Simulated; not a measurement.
Data:

```
CELL_PARAMETERS angstrom
      2.70335     0.00000     0.00000
     -1.35167     2.34117     0.00000
      0.00000     0.00000     4.27615
ATOMIC_POSITIONS crystal
  Be 0.33333 0.66667 0.99701
  Be 0.66667 0.33333 0.49701
  O  0.33333 0.66667 0.37799
  O  0.66667 0.33333 0.87799
```

Calculation: PBE, rigid bands (plane waves, PAW, scalar-relativistic). Condition of this run: uniaxial stress along c of 10 GPa (compression positive) (the target of the relaxation). How the cell was made: cell and atoms relaxed with PBEsol, then loaded as said.

Q: What conductivity effective mass do dilute electrons have at 300 K?

A: 0.63 mₑ.

Q: Predict the hole conductivity mass (n e² τ/σ) at 300 K, by direction if it differs.

A: 2.9 (x), 2.9 (y), 0.54 (z) mₑ.

Q: And the band gap?

A: 7.72 eV at this level; semilocal functionals usually fall short of the measured gap.

Rigid bands, one relaxation time for all states, no polarons. Spin-orbit coupling is left out. Geometry: cell and atoms relaxed with PBEsol.
